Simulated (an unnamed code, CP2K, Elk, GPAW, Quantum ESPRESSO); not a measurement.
**Al₂ZnTe₄ (I-4, 7 atoms in the cell) computed with different codes at matched settings**

Self-consistent single point.

```
CELL_PARAMETERS angstrom
     -3.06037     3.06037     6.03956
      3.06037    -3.06037     6.03956
      3.06037     3.06037    -6.03956
ATOMIC_POSITIONS crystal
  Al 0.25000 0.75000 0.50000
  Al 0.50000 0.50000 0.00000
  Zn 0.00000 0.00000 0.00000
  Te 0.62731 0.13188 0.02299
  Te 0.86812 0.89111 0.49543
  Te 0.10889 0.60432 0.97701
  Te 0.39568 0.37269 0.50457
```

All programs got the same cell, k-point mesh and kind of occupations (some realise fixed ones as a very narrow smearing) (in the unnamed code's words: kpoints.mp_grid.grid = 3 3 3; scf.occupations.method = fixed); potentials, basis and cutoffs are each program's usual ones.

```
code                                                                                                          model  pressure (GPa)  largest force (eV/Å)  gap on the mesh (eV)  k-points       cutoff
----------------  -------------------------------------------------------------------------------------------------  --------------  --------------------  --------------------  --------  -----------
unnamed                                                                             PBEsol, PAW files made with PBE           -2.51                 0.112                 1.511         6      default
GPAW                                                          PBEsol, GPAW PAW datasets PBEsol (made by gpaw-setup)           -2.54                 0.119                 1.502         6       850 eV
CP2K                                     PBEsol, GPW, DZVP-MOLOPT-SR-GTH basis, GTH-PBE potentials (GTH_POTENTIALS)           -1.45                 0.086                 1.516        14  grid 600 Ry
Quantum ESPRESSO                                               PBEsol, GBRV 1.5 ultrasoft (PBESOL) pseudopotentials           -2.50                 0.081                 1.490         6        50 Ry
Elk               PBEsol, all-electron FP-LAPW, Elk's shipped species files, APW+lo basis with extra local orbitals               –                     –                 1.495         8   rgkmax 7.5
```

A dash marks a value that a program does not give, or that is left out as unsure.

Gaps are read on the mesh.

The spread over the programs that give each value: pressure within 1.09 GPa; largest force within 0.038 eV/Å; gap on the mesh within 0.026 eV.

The starting cell comes from a database of computed structures (which also holds hypothetical and non-ambient phases and stackings), without a prior relaxation at this level. Its lattice was rescaled by a random factor within 2.5 % of one. On the unnamed code's run: Spin-orbit coupling is off.

Problem. Why do the programs differ, and what cannot be compared?

Solution. Differences of this kind can come from the potentials, where these differ, and from what each basis and cutoff leave unconverged. The valence holds different numbers of electrons (unnamed code 82, GPAW 42, CP2K 42, Quantum ESPRESSO 50). The zero of total energies and Fermi levels follows the potentials and each program's conventions, so they are not compared here. CP2K uses small atom-centred bases, whose incompleteness enters pressures, forces and empty levels differently from a plane-wave cutoff. Elk treats all electrons, but the usual bases taken here (sphere radii, linearisation, local orbitals, empty states) were not tested for convergence, so the values are no reference for the others. The unnamed code's pressure is given at a fixed set of plane waves, as the other plane-wave codes print theirs; with its correction for the finite basis it is -2.48 GPa. The programs reduce the same mesh by symmetry to different extents, which changes the work and not the result. In the pressure, CP2K (by 1.06) lies more than 1 GPa from the median of the plane-wave programs. In the force vectors, CP2K lies more than 0.08 eV/Å from the median of the plane-wave programs.

Left out of this page: ABINIT (with a known weakness of the program).

Keys are those of the unnamed code.
